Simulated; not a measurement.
## Rh: biaxial strain −2.06 %, plane normal [001], relaxed out of plane

Take Rh in the fcc (Cu type) structure (space group Fm-3m, No. 225; a = 3.830 Å) as the base. Axes: x, y, z lie along the cube axes.

The change: biaxial strain −2.06 %, plane normal [001], relaxed out of plane (Cartesian); in-plane vectors clamped, the third vector and the atoms free.

All numbers come from PBE (PAW, no spin-orbit coupling). k-mesh 21×21×21 (Γ-centred); smearing 0.05 eV (Fermi–Dirac).

The volume per atom shrinks by 0.33 Å³, from 14.05 Å³ to 13.72 Å³ and the space group becomes I4/mmm (No. 139) (base: Fm-3m (No. 225)). The energy increases by 18 meV/atom and the pressure (mean of the normal stresses, compression positive) goes from zero to 6.7 GPa. The band gap stays zero and the out-of-plane strain amounts to +1.81 % (rough).

Final structure (turned so that z lies along the plane normal):

```xyz
1
Lattice="2.6525 0.0000 0.0000 0.0000 2.6525 0.0000 1.3262 -1.3262 1.9497" Properties=species:S:1:pos:R:3 pbc="T T T"
Rh     0.0000     0.0000     0.0000
```

Without a gap, meshes like the base's 21×21×21 leave anisotropic stresses uncertain by several tenths of a GPa, and small strain energies with them. Whether these cells are dynamically stable was not tested. All final runs are without spin polarisation.
